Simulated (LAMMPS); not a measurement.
Segregation of Ag to boundaries in Cu (fcc) at 0 K.

Model: classical force field (static), pair style eam, the elements' _u3.eam files (universal-3 set of Foiles, Baskes and Daw); code LAMMPS.

```json
[
 {"boundary": "Σ11 symmetric tilt [1-10] (332)", "strongest binding": "-0.28 eV", "binding sites": "40 %", "boundary energy": "0.693 J/m²"},
 {"boundary": "Σ17 symmetric tilt [001] (410)", "strongest binding": "-0.57 eV", "binding sites": "27 %", "boundary energy": "0.899 J/m²"},
 {"boundary": "Σ17 symmetric tilt [1-10] (223)", "strongest binding": "-0.19 eV", "binding sites": "13 %", "boundary energy": "0.583 J/m²"},
 {"boundary": "Σ21 symmetric tilt [111] (4-51)", "strongest binding": "-0.37 eV", "binding sites": "53 %", "boundary energy": "0.751 J/m²"},
 {"boundary": "Σ27 symmetric tilt [1-10] (552)", "strongest binding": "-0.19 eV", "binding sites": "40 %", "boundary energy": "0.713 J/m²"},
 {"boundary": "Σ3 symmetric tilt [1-10] (112)", "strongest binding": "-0.18 eV", "binding sites": "27 %", "boundary energy": "0.558 J/m²"},
 {"boundary": "Σ37 symmetric tilt [001] (610)", "strongest binding": "-0.59 eV", "binding sites": "27 %", "boundary energy": "0.814 J/m²"},
 {"boundary": "Σ39 symmetric tilt [111] (5-72)", "strongest binding": "-0.41 eV", "binding sites": "53 %", "boundary energy": "0.867 J/m²"},
 {"boundary": "Σ51 symmetric tilt [1-10] (772)", "strongest binding": "-0.25 eV", "binding sites": "40 %", "boundary energy": "0.810 J/m²"},
 {"boundary": "Σ65 symmetric tilt [001] (810)", "strongest binding": "-0.60 eV", "binding sites": "30 %", "boundary energy": "0.731 J/m²"},
 {"boundary": "Σ89 symmetric tilt [001] (850)", "strongest binding": "-0.45 eV", "binding sites": "53 %", "boundary energy": "0.822 J/m²"}
]
```

Caution (row Σ27 symmetric tilt [1-10] (552)): the lowest energy was reached by under three starts, so a lower structure may have been missed.
